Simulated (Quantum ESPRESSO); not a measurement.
Output of a Quantum ESPRESSO run (abridged):

```
     file Fe.pbe-n-kjpaw_psl.1.0.0.UPF: wavefunction(s)  4S 4P 3D renormalized
     file Si.pbe-n-kjpaw_psl.1.0.0.UPF: wavefunction(s)  3S 3P renormalized

     Message from routine setup:
     using ibrav=0 with symmetry is DISCOURAGED, use correct ibrav instead
     G-vector sticks info
     --------------------
     sticks:   dense  smooth     PW     G-vecs:    dense   smooth      PW
     Sum         749     505    145                30241    16481    2731

     bravais-lattice index     =            0
     lattice parameter (alat)  =       5.3586  a.u.
     unit-cell volume          =     298.8251 (a.u.)^3
     number of atoms/cell      =            4
     number of atomic types    =            2
     number of electrons       =        28.00
     number of Kohn-Sham states=           18
     kinetic-energy cutoff     =      55.0000  Ry
     charge density cutoff     =     330.0000  Ry
     scf convergence threshold =      1.0E-10
     mixing beta               =       0.3000
     number of iterations used =            8  plain     mixing
     Exchange-correlation= PBESOL
                           (   1   4  10   8   0   0   0)

     crystal axes: (cart. coord. in units of alat)
               a(1) = (   1.000000   0.000000   0.000000 )
               a(2) = (   0.000000   1.000000   0.000000 )
               a(3) = (   0.000000   0.000000   1.942080 )

     reciprocal axes: (cart. coord. in units 2 pi/alat)
               b(1) = (  1.000000  0.000000  0.000000 )
               b(2) = (  0.000000  1.000000  0.000000 )
               b(3) = (  0.000000  0.000000  0.514912 )

     ./Fe.pbe-n-kjpaw_psl.1.0.0.UPF
     Pseudo is Projector augmented-wave + core cor, Zval =  8.0
     Shape of augmentation charge: PSQ
     Using radial grid of 1191 points,  6 beta functions with:
     Q(r) pseudized with 0 coefficients

     ./Si.pbe-n-kjpaw_psl.1.0.0.UPF
   [... lines left out ...]
         2        Fe     tau(   2) = (   0.5000000   0.5000000   0.4704495  )
         3        Fe     tau(   3) = (   0.0000000   0.0000000   0.9710400  )
         4        Si     tau(   4) = (   0.0000000   0.0000000   0.0000000  )

   Crystallographic axes

     site n.     atom                  positions (cryst. coord.)
         1        Fe     tau(   1) = (  0.5000000  0.5000000  0.7577600  )
         2        Fe     tau(   2) = (  0.5000000  0.5000000  0.2422400  )
         3        Fe     tau(   3) = (  0.0000000  0.0000000  0.5000000  )
         4        Si     tau(   4) = (  0.0000000  0.0000000  0.0000000  )

     number of k points=    45  Fermi-Dirac smearing, width (Ry)=  0.0073
                       cart. coord. in units 2pi/alat
        k(    1) = (   0.0000000   0.0000000   0.0000000), wk =   0.0024691
        k(    2) = (   0.0000000   0.0000000   0.1029824), wk =   0.0049383
        k(    3) = (   0.0000000   0.0000000   0.2059647), wk =   0.0049383
   [... 42 lines left out ...]

     Dense  grid:    30241 G-vectors     FFT dimensions: (  32,  32,  64)

     Smooth grid:    16481 G-vectors     FFT dimensions: (  25,  25,  50)

     Initial potential from superposition of free atoms

     starting charge      27.9979, renormalised to      28.0000
     Self-consistent Calculation

     iteration #  1     ecut=    55.00 Ry     beta= 0.30
     Davidson diagonalization with overlap

---- Real-time Memory Report at c_bands before calling an iterative solver
           146 MiB given to the printing process from OS
            87 MiB allocation reported by mallinfo(arena+hblkhd)
------------------
     ethr =  1.00E-02,  avg # of iterations =  2.0

     Threshold (ethr) on eigenvalues was too large:
     Diagonalizing with lowered threshold

     Davidson diagonalization with overlap

---- Real-time Memory Report at c_bands before calling an iterative solver
           205 MiB given to the printing process from OS
            96 MiB allocation reported by mallinfo(arena+hblkhd)
------------------
     ethr =  6.32E-04,  avg # of iterations =  4.4

     total energy              =    -463.93650114 Ry
     estimated scf accuracy    <       0.29432138 Ry

     total magnetization       =     6.86 Bohr mag/cell
     absolute magnetization    =     7.08 Bohr mag/cell

   [... lines left out ...]
           215 MiB given to the printing process from OS
           106 MiB allocation reported by mallinfo(arena+hblkhd)
------------------
     ethr =  1.20E-11,  avg # of iterations =  2.2

     total energy              =    -464.07576385 Ry
     estimated scf accuracy    <          1.3E-10 Ry

     total magnetization       =     4.82 Bohr mag/cell
     absolute magnetization    =     5.20 Bohr mag/cell

     iteration # 23     ecut=    55.00 Ry     beta= 0.30
     Davidson diagonalization with overlap

---- Real-time Memory Report at c_bands before calling an iterative solver
           215 MiB given to the printing process from OS
           106 MiB allocation reported by mallinfo(arena+hblkhd)
------------------
     ethr =  4.60E-13,  avg # of iterations =  6.4

     Magnetic moment per site  (integrated on atomic sphere of radius R)
     atom   1 (R=0.350)  charge=  6.4539  magn=  1.1711
     atom   2 (R=0.350)  charge=  6.4539  magn=  1.1711
     atom   3 (R=0.350)  charge=  6.3021  magn=  2.6028
     atom   4 (R=0.350)  charge=  2.0002  magn= -0.0544
     End of self-consistent calculation

 ------ SPIN UP ------------

          k = 0.0000 0.0000 0.0000 (  2049 PWs)   bands (ev):

     1.5408   7.1717   7.8594   9.1144   9.5401  11.0767  11.3142  11.3142
    11.6263  11.7675  11.7675  11.7776  12.6544  13.0732  13.4630  13.4630
    13.5234  14.3601

     occupation numbers
     1.0000   1.0000   1.0000   1.0000   1.0000   1.0000   1.0000   1.0000
     1.0000   1.0000   1.0000   1.0000   1.0000   0.9986   0.9365   0.9365
     0.8896   0.0019

          k = 0.0000 0.0000 0.1030 (  2041 PWs)   bands (ev):

     1.6382   6.2856   8.4146   9.1645   9.9051  10.8680  11.2626  11.2626
    11.6362  11.9314  11.9314  11.9401  12.7655  13.0265  13.2696  13.2696
    13.5606  14.5822

     occupation numbers
     1.0000   1.0000   1.0000   1.0000   1.0000   1.0000   1.0000   1.0000
     1.0000   1.0000   1.0000   1.0000   0.9999   0.9991   0.9903   0.9903
     0.8473   0.0002

   [... 43 blocks of this kind left out ...]

 ------ SPIN DOWN ----------

          k = 0.0000 0.0000 0.0000 (  2049 PWs)   bands (ev):

     1.5504   7.3551   8.2571  10.5831  10.7258  12.2747  12.6187  12.6187
    13.1786  13.1786  13.2904  13.9063  14.1015  14.9283  14.9283  15.1015
    15.2853  15.6031

     occupation numbers
     1.0000   1.0000   1.0000   1.0000   1.0000   1.0000   1.0000   1.0000
     0.9961   0.9961   0.9881   0.1489   0.0242   0.0000   0.0000   0.0000
     0.0000   0.0000

          k = 0.0000 0.0000 0.1030 (  2041 PWs)   bands (ev):

     1.6406   6.4581   9.1358  10.6701  10.8621  12.0570  12.6250  12.6250
    13.2847  13.2847  13.3156  14.0499  14.0551  14.6783  14.6783  15.1674
    15.3071  15.7391

     occupation numbers
     1.0000   1.0000   1.0000   1.0000   1.0000   1.0000   1.0000   1.0000
     0.9887   0.9887   0.9847   0.0400   0.0380   0.0001   0.0001   0.0000
     0.0000   0.0000

   [... 43 blocks of this kind left out ...]

     the Fermi energy is    13.7320 ev

!    total energy              =    -464.07576385 Ry
     estimated scf accuracy    <          5.6E-11 Ry
     smearing contrib. (-TS)   =      -0.00895390 Ry
   [... lines left out ...]
     xc contribution           =     -97.88770815 Ry
     ewald contribution        =    -137.98087679 Ry
     one-center paw contrib.   =    -271.33211919 Ry
      -> PAW hartree energy AE =     139.03372675 Ry
      -> PAW hartree energy PS =    -138.85206106 Ry
      -> PAW xc energy AE      =    -368.53009449 Ry
      -> PAW xc energy PS      =      97.01630961 Ry
      -> total E_H with PAW    =      29.40592946 Ry
      -> total E_XC with PAW   =    -369.40149303 Ry

     total magnetization       =     4.82 Bohr mag/cell
     absolute magnetization    =     5.20 Bohr mag/cell

     convergence has been achieved in  23 iterations

     Forces acting on atoms (cartesian axes, Ry/au):

     atom    1 type  1   force =     0.00000000    0.00000000   -0.00397476
     atom    2 type  1   force =     0.00000000    0.00000000    0.00397476
     atom    3 type  1   force =     0.00000000    0.00000000    0.00000000
     atom    4 type  2   force =     0.00000000    0.00000000    0.00000000

     Total force =     0.005621     Total SCF correction =     0.000010

          total   stress  (Ry/bohr**3)                   (kbar)     P=      -88.88
  -0.00057853   0.00000000   0.00000000          -85.11        0.00        0.00
   0.00000000  -0.00057853   0.00000000            0.00      -85.11        0.00
   0.00000000   0.00000000  -0.00065549            0.00        0.00      -96.43

   JOB DONE.
```

Problem. Write an input that gives this output.

Solution. Other spellings and defaults could give the same log, and not every line can be read from it. The input that was run (DFT, PBEsol, plane waves, PSlibrary PAW (PBE) pseudopotentials):

```fortran
&control
   calculation = 'scf',
   outdir = './tmp',
   pseudo_dir = './',
   verbosity = 'high',
   tprnfor = .true.,
   tstress = .true.,
/
&system
   ibrav = 0,
   nat = 4,
   ntyp = 2,
   ecutwfc = 55,
   ecutrho = 330,
   occupations = 'smearing',
   smearing = 'fd',
   degauss = 0.0073499,
   nspin = 2,
   starting_magnetization(1) = 0.500,
   input_dft = 'pbesol',
/
&electrons
   conv_thr = 1.0d-10,
   mixing_beta = 0.3,
/
ATOMIC_SPECIES
Fe    55.8450  Fe.pbe-n-kjpaw_psl.1.0.0.UPF
Si    28.0850  Si.pbe-n-kjpaw_psl.1.0.0.UPF
ATOMIC_POSITIONS angstrom
Fe    1.4178200000    1.4178200000    4.1730146304
Fe    1.4178200000    1.4178200000    1.3340253696
Fe    0.0000000000    0.0000000000    2.7535200000
Si    0.0000000000    0.0000000000    0.0000000000
K_POINTS automatic
9 9 5  0 0 0
CELL_PARAMETERS bohr
   5.3585829880     0.0000000000     0.0000000000
   0.0000000000     5.3585829880     0.0000000000
   0.0000000000     0.0000000000    10.4067973574
```

The starting cell comes from a database of computed structures (which also holds hypothetical and non-ambient phases and stackings), without a prior relaxation at this level. The magnetic order is the one reached from the typed start; others were not searched systematically. With a pressure of about -9 GPa the cell is away from its equilibrium volume at this level.
